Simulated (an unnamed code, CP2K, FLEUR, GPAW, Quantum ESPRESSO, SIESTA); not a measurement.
## One structure in several programs: Mg2NiH4 (Imm2, 7 atoms in the cell)

Self-consistent single point.

```
CELL_PARAMETERS angstrom
     -2.26262     3.16457     2.29178
      2.26262    -3.16457     2.29178
      2.26262     3.16457    -2.29178
ATOMIC_POSITIONS crystal
  Mg 0.75963 0.50929 0.25034
  Mg 0.25895 0.50929 0.74966
  Ni 0.03845 0.03845 0.00000
  H  0.18065 0.94860 0.23205
  H  0.71655 0.94860 0.76795
  H  0.25688 0.99543 0.73855
  H  0.25688 0.51833 0.26145
```

All programs got the same cell, k-point mesh and kind of occupations (in the unnamed code's words: kpoints.mp_grid.grid = 7 7 7; scf.occupations.method = fermi_dirac; scf.occupations.width = 0.05 eV); potentials, basis and cutoffs are each program's usual ones.

```json
[
 {"code": "Quantum ESPRESSO", "model": "LDA (PZ), GBRV 1.5 ultrasoft (LDA) pseudopotentials", "pressure (GPa)": "-4.05", "largest force (eV/Å)": "0.165", "gap on the mesh (eV)": "0.302", "k-points": "64", "cutoff": "50 Ry"},
 {"code": "FLEUR", "model": "LDA (Perdew-Zunger), all-electron FLAPW (FLEUR), scalar-relativistic valence", "pressure (GPa)": "–", "largest force (eV/Å)": "0.175", "gap on the mesh (eV)": "0.296", "k-points": "64", "cutoff": "Kmax 4.7 1/bohr"},
 {"code": "GPAW", "model": "LDA (Perdew-Wang 92), GPAW PAW datasets LDA (gpaw-data 1.0.1)", "pressure (GPa)": "-4.12", "largest force (eV/Å)": "0.206", "gap on the mesh (eV)": "0.318", "k-points": "64", "cutoff": "800 eV"},
 {"code": "SIESTA", "model": "LDA PW92, numerical atomic orbitals TZP, PseudoDojo LDA standard norm-conserving potentials (rewritten from UPF to PSML)", "pressure (GPa)": "-3.58", "largest force (eV/Å)": "0.378", "gap on the mesh (eV)": "0.277", "k-points": "172", "cutoff": "grid 300 Ry"},
 {"code": "CP2K", "model": "LDA (Pade form), GPW, DZVP-MOLOPT-SR-GTH basis, GTH-PADE potentials (GTH_POTENTIALS)", "pressure (GPa)": "-3.29", "largest force (eV/Å)": "–", "gap on the mesh (eV)": "–", "k-points": "172", "cutoff": "grid 1000 Ry"},
 {"code": "unnamed code", "model": "LDA (PW92), PAW files made with PBE", "pressure (GPa)": "-4.23", "largest force (eV/Å)": "0.193", "gap on the mesh (eV)": "0.305", "k-points": "64", "cutoff": "default"}
]
```

Size of the force on each atom (eV/Å): Sizes of forces hide their directions.

```tsv
code	Mg1	Mg2	Ni3	H4	H5	H6	H7
Quantum ESPRESSO	0.039	0.039	0.165	0.160	0.160	0.154	0.154
FLEUR	0.037	0.037	0.175	0.169	0.169	0.166	0.166
GPAW	0.044	0.044	0.197	0.206	0.206	0.193	0.193
SIESTA	0.037	0.039	0.268	0.351	0.352	0.378	0.373
unnamed code	0.040	0.040	0.193	0.193	0.193	0.183	0.183
```

A dash marks a value that a program does not give, or that is left out as unsure.

No gap is tabulated for CP2K: it is not read from that output, or partly filled or unconverged empty levels leave it unsure.

Gaps are read on the mesh. Another mesh or the band path gives a smaller gap, so these values are not converged in the mesh.

The spread over the programs that give each value: pressure within 0.94 GPa; largest force within 0.213 eV/Å; gap on the mesh within 0.041 eV.

The starting cell comes from a database of computed structures (which also holds hypothetical and non-ambient phases and stackings), without a prior relaxation at this level. On the unnamed code's run: In the base run, with a pressure of about -4 GPa the cell is away from its equilibrium volume at this level. Another mesh or the band path of this cell gives a smaller gap, so this value is not converged in the mesh.

Task: Why do the programs differ, and what cannot be compared?

Result: Differences of this kind can come from the potentials, where these differ, and from what each basis and cutoff leave unconverged. The valence holds different numbers of electrons (Quantum ESPRESSO 42, FLEUR 40, GPAW 40, SIESTA 42, CP2K 42, the unnamed code 42). The zero of total energies and Fermi levels follows the potentials and each program's conventions, so they are not compared here. SIESTA and CP2K use small atom-centred bases, whose incompleteness enters pressures, forces and empty levels differently from a plane-wave cutoff. FLEUR treats all electrons, but the usual bases taken here (sphere radii, linearisation, local orbitals, empty states) were not tested for convergence, so the values are no reference for the others. The unnamed code's pressure is given at a fixed set of plane waves, as the other plane-wave codes print theirs; with its correction for the finite basis it is -4.12 GPa. The same LDA comes in different parametrisations, which differ slightly. The programs reduce the same mesh by symmetry to different extents, which changes the work and not the result. In the force vectors, SIESTA (by 0.195) lies more than 0.08 eV/Å from the median of the plane-wave programs.

Left out of this page: ABINIT (with a known weakness of the program).

Keys are those of the unnamed code.
